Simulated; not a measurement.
S on the N site (broken-bond start) in wurtzite AlN

Computed with PBE, PAW (plane waves to 420 eV). The supercell holds 96 host sites (3×2×2 repeats of the orthorhombic eight-atom cell), with a 2×2×2 shifted k-point sampling for the final energies. Sites at the start: the N site; started 0.95 Å off site, one bond broken. The bond re-forms on relaxation: in all three charge states S ends with four Al neighbours at 2.2 to 2.3 Å. Charged cells carry a point-charge image correction with potential alignment at far atoms. Dielectric constants: PBE linear response of the host. Host gap at this level: 4.03 eV. These values are not converged in cell size to better than tenths of an eV. The semilocal functional narrows the gap, so deep levels can fall outside it. Spin–orbit coupling is left out. Each state is the lowest found from its start.

```csv
charge,moment (μB),largest move off a lattice site (Å),image correction with alignment (eV)
+1,not spin-polarised,0.41,0.34
0*,1.0,0.49,–
−1†,not spin-polarised,0.83,0.08
```

* At this level the carrier isn't localised at the defect: at charge 0 electrons occupy the conduction band. Such a state is shallow or no state of the defect, and this cell gives it no level.

† Not settled in this cell, so no level is given: charge −1: level within 0.1 eV of a band edge or past it.

No other site or start that was run ended lower by more than 0.1 eV.

Flagged in the runs: a host whose relaxation on this sampling wasn't shown to rest, a strain field that reaches the edge of the cell.
